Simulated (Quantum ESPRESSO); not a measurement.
Input and output of a self-consistent single point for TlBr (P4mm, 2 atoms in the cell) (Quantum ESPRESSO).

Method: PBEsol, SSSP 1.1.2 efficiency (PBE) pseudopotentials (plane waves; Quantum ESPRESSO).

```
CELL_PARAMETERS angstrom
      4.00197     0.00000     0.00000
      0.00000     4.00197     0.00000
      0.00000     0.00000     4.00197
ATOMIC_POSITIONS crystal
  Tl 0.00000 0.00000 0.01249
  Br 0.50000 0.50000 0.50000
```

Reference input (self-consistent single point, DFT, PBEsol, plane waves, SSSP 1.1.2 efficiency (PBE) pseudopotentials): ecutwfc = 40 Ry; ecutrho = 320 Ry; occupations = smearing; smearing = fermi-dirac; degauss = 0.000734986 Ry; input_dft = pbesol; potentials = {Tl: Tl_pbe_v1.2.uspp.F.UPF, Br: br_pbe_v1.4.uspp.F.UPF}; K_POINTS = automatic 3 3 3 0 0 0; conv_thr = 1e-11 Ry. This run's input differs from it in these lines:

```diff
@@ -19,2 +19,3 @@
    degauss = 0.000734986,
+   nbnd = 10,
    input_dft = 'pbesol',
```

Output (repeated stretches shortened):

```
     Self-consistent Calculation

     iteration #  1     ecut=    40.00 Ry     beta= 0.70

---- Real-time Memory Report at c_bands before calling an iterative solver
           179 MiB given to the printing process from OS
            32 MiB allocation reported by mallinfo(arena+hblkhd)
------------------

 %%%%%%%%%%%%%%%%%%%%%%%%%%%%%%%%%%%%%%%%%%%%%%%%%%%%%%%%%%%%%%%%%%%%%%%%%%%%%%
     Error in routine efermig (1):
     internal error, cannot bracket Ef
 %%%%%%%%%%%%%%%%%%%%%%%%%%%%%%%%%%%%%%%%%%%%%%%%%%%%%%%%%%%%%%%%%%%%%%%%%%%%%%

     stopping ...
```

The program stopped with an error at about iteration 1. 

The starting cell has typed, rounded lattice constants, without a prior relaxation at this level. Its lattice was rescaled by up to half a per cent. One atom was moved a little off its site on purpose.
